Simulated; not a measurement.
# How the smallest direct gap on the k points sampled of BN (P6₃/mmc, No. 194; start mp-7991) moves with the method

No measured value is used here. This is a layered BN with N atoms stacked above N atoms (c = 8.06 Å), not ordinary hexagonal BN, which has the same space group but stacks B above N.

Task: Put these levels in order of the smallest direct gap on the k points sampled that they give for BN (P6₃/mmc, No. 194; start mp-7991), smallest first: HSE06, PBE0, r²SCAN0.

Result: HSE06 (5.91 eV), PBE0 (6.67 eV), r²SCAN0 (7.09 eV)

Computed values are for a static lattice.  Values are at the PBEsol cell. Cutoffs differ between the levels. The program's density-functional and Hartree–Fock values are scalar-relativistic unless marked +SOC, with PAW data made under PBE.

A start named mp-… is a Materials Project structure, which can be a computed phase never made.
